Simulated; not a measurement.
System: MgB4 (Pnma, No. 62). Method: r²SCAN (plane waves, PAW).

Numerical settings: plane-wave cutoff 560 eV, 8×6×6 k mesh (along the axes of the cell as run), Fermi–Dirac smearing 0.01 eV, scalar-relativistic PAW data made under PBE.

Cell (measured lattice):

```cif
data_B16Mg4
_chemical_formula_sum 'Mg4 B16'
_space_group_name_H-M_alt 'Pnma'
_space_group_IT_number 62
_space_group_name_Hall '-P 2ac 2n'
_cell_length_a 5.46400
_cell_length_b 4.42800
_cell_length_c 7.47200
_cell_angle_alpha 90.000
_cell_angle_beta 90.000
_cell_angle_gamma 90.000
loop_
_atom_site_label
_atom_site_type_symbol
_atom_site_symmetry_multiplicity
_atom_site_Wyckoff_symbol
_atom_site_fract_x
_atom_site_fract_y
_atom_site_fract_z
_atom_site_occupancy
Mg1 Mg 4 c 0.05131 0.25000 0.36362 1
B1 B 4 c 0.22451 0.25000 0.65626 1
B2 B 4 c 0.05801 0.25000 0.85340 1
B3 B 8 d 0.13079 0.05790 0.06543 1
```

Question: What does this level give for the band gap, smallest direct gap on the k points sampled and direct gap at Γ?

Answer: 
band gap: 0.35 eV (indirect)
smallest direct gap on the k points sampled: 0.85 eV
direct gap at Γ: 0.91 eV

Note: cell and atoms aren't relaxed at this level (largest force component 0.28 eV/Å, pressure -3.2 GPa).

Computed values are for the static lattice.

It cost about 3 core-minutes (a rough figure) of CPU time.
